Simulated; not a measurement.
A relaxation of the atoms of Cs3Sb (cubic Fm-3m, lowered to I4mm by moving one atom; 4 atoms in the cell) with the program.

Computed with LDA (PW92), default PAW files made with PBE (plane waves).

The change in words: one atom moved by 0.15 angstrom; relax: default → atoms; relax.f_tol: default → 0.05 eV/Å. Reference geometry:
```
Cs3Sb
1.0
    0.00000     4.59967     4.59967
    4.59967     0.00000     4.59967
    4.59967     4.59967     0.00000
Cs Sb
3 1
Direct
  0.75000   0.75000   0.75000
  0.25000   0.25000   0.25000
  0.50000   0.50000   0.50000
  0.00000   0.00000   0.00000
```

Reference input (self-consistent single point, DFT, LDA (PW92), plane waves, default PAW files made with PBE): basis.ecutwfc = 420 eV; kpoints.mp_grid.grid = 5 5 5; hamiltonian.xc = lda; hamiltonian.pseudopotentials = {kind: paw} (the program's default PAW files); scf.occupations.method = fermi_dirac; scf.occupations.width = 0.02 eV. This run's input differs from it in these lines:

```diff
@@ -8,3 +8,3 @@
     - { symbol: Cs, position_ang: [2.299833, 2.299833, 2.299833] }
-    - { symbol: Cs, position_ang: [4.599666, 4.599666, 4.599666] }
+    - { symbol: Cs, position_ang: [4.599666, 4.599666, 4.749670] }
     - { symbol: Sb, position_ang: [0.000000, 0.000000, 0.000000] }
@@ -19,2 +19,4 @@
   occupations: { method: fermi_dirac, width: 0.02 eV }
+relax:
+  f_tol: 0.05
 output:
```

Log, with long lists cut:

```
   [... SCF lines of the steps left out ...]
relax step   1: F+E_penalty+E_count = -22852.19813642 eV  Δ(F+E_penalty+E_count) = +0.000e0 eV  max|allowed force component| = 7.880e-2 eV/Å  Δτ_max = 0.0000 Å  (6 SCF iters, dr2 threshold 6.25e-5 eV, accepted)
relax step   2: F+E_penalty+E_count = -22852.20080085 eV  Δ(F+E_penalty+E_count) = -2.664e-3 eV  max|allowed force component| = 5.676e-2 eV/Å  Δτ_max = 0.0180 Å  (5 SCF iters, accepted)
relax step   3: F+E_penalty+E_count = -22852.20309738 eV  Δ(F+E_penalty+E_count) = -2.297e-3 eV  max|allowed force component| = 2.227e-2 eV/Å  Δτ_max = 0.0438 Å  (5 SCF iters, accepted)
the relaxation is at rest under the 8 symmetry operations that the run kept from its start: a minimum is not shown …
Stability not checked: this state was not tested for a lower state beside it, because too few of the mixer's solves of this state at the end of the SCF gave a …
Free energy (F): -22852.203097 eV
Internal energy: -22852.203097 eV  (E = F + TS)
E sigma→0 (E₀):  -22852.203097 eV
Entropy (-TS):   -0.000000 eV (-0.000 meV/atom)
Fermi energy:    6.113201 eV
--- Forces (eV/Å), atoms counted from 1 ---
  atom   1  Cs     0.00000000     0.00000000    -0.00358798
   [... lines left out ...]
  atoms:
    - { symbol: Cs, position: [0.75387825402398, 0.75387825402398, 0.7461217459760202] }
    - { symbol: Cs, position: [0.25387825402397995, 0.25387825402397995, 0.24612174597602005] }
    - { symbol: Cs, position: [0.5095882158413111, 0.5095882158413111, 0.4904117841586889] }
    - { symbol: Sb, position: [-0.0010387573256116253, -0.0010387573256116253, 0.0010387573256116253] }
```

The run converged.  The full log also holds: “iter 5 did not close the SCF: its close was put off for the readings that it lacked (scf_convergence_deferred on its scf_iter line)”.

Summary of the result:
* **Free energy E − TS (on the zero of these files)**: -22852.2031 eV
* **Gap on the k-point mesh**: 0.57 eV
* **Pressure**: -1.39 GPa
* **Largest force (vector length)**: 0.022 eV/Å
* **Relaxation steps**: 3

The starting cell comes from a database of computed structures (which also holds hypothetical and non-ambient phases and stackings), without a prior relaxation at this level. Its lattice was rescaled by up to half a per cent. For this run, on top of that: one atom moved by 0.15 angstrom. Spin-orbit coupling is off. The relaxation keeps the symmetry of its start, so its end need not be a minimum. Here it stopped early, at the loose force threshold of 0.05 eV/Å, with the moved atom still off its cubic site: the undisplaced cubic cell has a lower free energy, -22852.2040 eV. The remaining distortion is thus no property of Cs3Sb. The program's pressure includes its estimate of the finite-basis (Pulay) stress.

Keys are those of the program.
